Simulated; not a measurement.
**KI: response to strain**

The parent structure is KI in the rock salt structure (space group Fm-3m, No. 225; a = 7.182 Å). Axes: x, y, z lie along the cube axes.

Strains are applied to the cell and any free atomic positions relax.

Computed with PBE (PAW; 420 eV plane waves; no spin-orbit coupling).

Notes on the quantities. energy relative to the base: free energy F.

| variant | energy relative to the base | band gap | volume per atom |
|---|---|---|---|
| base | 0 meV/atom | 3.86 eV | 46.32 Å³ |
| tensor shear ε_xy = +1.71 % | +0.6 meV/atom | 3.81 eV | 46.30 Å³ |
| tensor shear ε_xy = +0.29 % | 0.0 meV/atom | 3.85 eV | 46.31 Å³ |
| tensor shear ε_xy = +1.14 % | +0.3 meV/atom | 3.83 eV | 46.31 Å³ |
| tensor shear ε_xy = +2.00 % | +0.9 meV/atom | ___ | 46.30 Å³ |
| tensor shear ε_xy = +0.86 % | +0.2 meV/atom | 3.83 eV | 46.31 Å³ |
| tensor shear ε_xy = +1.43 % | ___ | ___ | 46.31 Å³ |
| tensor shear ε_xy = +0.57 % | +0.1 meV/atom | ___ | 46.31 Å³ |

What belongs in the blanks?


- tensor shear ε_xy = +2.00 %, band gap: 3.80 eV
- tensor shear ε_xy = +1.43 %, energy relative to the base: +0.4 meV/atom
- tensor shear ε_xy = +1.43 %, band gap: 3.82 eV
- tensor shear ε_xy = +0.57 %, band gap: 3.84 eV

Spin-orbit coupling, missing from the scalar runs, can matter with I. No phonon test of stability was made.
